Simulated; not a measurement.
RuO2, pressure series

The reference is RuO2 in the rutile structure (space group P4_2/mnm, No. 136; a = 4.5245 Å, c = 3.1196 Å).

Cell and atoms are relaxed at each pressure.

Levels (PAW, earlier PAW set): PBE (420 eV, scalar-relativistic without spin-orbit coupling); PBEsol (420 eV, without spin-orbit coupling).

The base cell above is that of PBE; each level relaxes its own structures.

```csv
case,"lattice parameter a, PBE","lattice parameter a, PBEsol"
pressure −2 GPa,4.539 Å,4.481 Å
pressure −1 GPa,4.532 Å,4.474 Å
pressure 3 GPa,4.503 Å,4.448 Å
pressure 7 GPa,4.476 Å,4.423 Å
pressure 15 GPa,4.428 Å,4.378 Å
pressure 30 GPa,4.349 Å,4.305 Å
pressure 50 GPa,4.262 Å,4.223 Å
pressure 75 GPa,4.172 Å,4.137 Å
pressure 100 GPa,4.096 Å,4.064 Å
```

PBE lies above PBEsol in every row, and the difference is smaller at high pressure than at low. They put the cases in the same order.

Load acts through the strain it causes; cell and atoms are relaxed under it. No phonon test of stability was made. Every row keeps the rutile symmetry. Real RuO2 distorts to the calcium chloride type under pressure and then turns cubic, so the high-pressure rows describe a hypothetical rutile phase; the competing phases were not computed. No Hubbard U is applied, and correlation can decide whether such a compound is a metal. All final runs are without spin polarisation.
